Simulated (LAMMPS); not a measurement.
Film growth with the substrate temperature varied; first case: 160 C and 160 Si atoms arriving one at a time, 3 ps apart with 0.2 eV each, on 990 Å² of the (111) face of SiC (zinc blende) held at 400 K.

All values are model results, not measurements: classical MD, pair style gw, file SiC.gw; code LAMMPS.

```
T (K)  roughness  height  below the old surface
-----  ---------  ------  ---------------------
400        2.3 Å   6.0 Å               2 of 314
700        1.5 Å   4.9 Å               7 of 314
1000       1.5 Å   4.6 Å              17 of 317
```

Caution: growth rates of MD are many orders above those of real deposition.

Caution: the face is polar, and the species on top of the substrate isn't recorded.

Caution (row 400): nuclei are classical, which matters for such light atoms.
